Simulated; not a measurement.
Take P in the black-P type structure (space group Cmce, No. 64; a = 3.3022 Å, b = 10.6908 Å, c = 4.4667 Å; layered, stacked along the Cartesian y axis) as the base. Axes: x, y, z lie along a, b, c of the conventional cell.

Structures relaxed with r2SCAN+rVV10/PAW, no spin-orbit coupling.

Base:

Simulated powder pattern, Co Kα, λ = 1.79026 Å (kinematic, ideal powder, no thermal factors, no anomalous dispersion; the 10 strongest lines at most, above 2 %, up to 2θ = 90°):

```json
[
 {"2θ (°)": "19.28", "I/Imax (%)": "42", "hkl": "(020)"},
 {"2θ (°)": "30.28", "I/Imax (%)": "57", "hkl": "(021)"},
 {"2θ (°)": "39.14", "I/Imax (%)": "36", "hkl": "(040)"},
 {"2θ (°)": "40.65", "I/Imax (%)": "100", "hkl": "(111)"},
 {"2θ (°)": "58.82", "I/Imax (%)": "17", "hkl": "(112)"},
 {"2θ (°)": "60.31", "I/Imax (%)": "10", "hkl": "(060)"},
 {"2θ (°)": "65.03", "I/Imax (%)": "35", "hkl": "(151)"},
 {"2θ (°)": "65.66", "I/Imax (%)": "12", "hkl": "(200)"},
 {"2θ (°)": "66.07", "I/Imax (%)": "32", "hkl": "(132)"},
 {"2θ (°)": "77.23", "I/Imax (%)": "13", "hkl": "(023)"}
]
```

After one change:

Simulated powder pattern, Co Kα, λ = 1.79026 Å (kinematic, ideal powder, no thermal factors, no anomalous dispersion; the 10 strongest lines at most, above 2 %, up to 2θ = 90°):

```
2θ (°)  I/Imax (%)
------  ----------
19.28           73
30.28          100
39.14           64
40.55           91
40.75           84
64.67           31
65.39           31
65.86           29
66.29           27
77.23           23
```

Q: Which of these changes matches the shifts?
(A) isotropic strain −1.65 %
(B) biaxial strain −0.56 %, plane normal [001]
(C) tensor shear ε_xy = −0.63 %
(D) uniaxial strain ε_yy = −2.24 %

A: C, tensor shear ε_xy = −0.63 %. Its volume per atom is 19.71 Å³ against 19.71 Å³, and its space group is P2_1/c (No. 14).

Stability against distortions to lower symmetry was not tested.
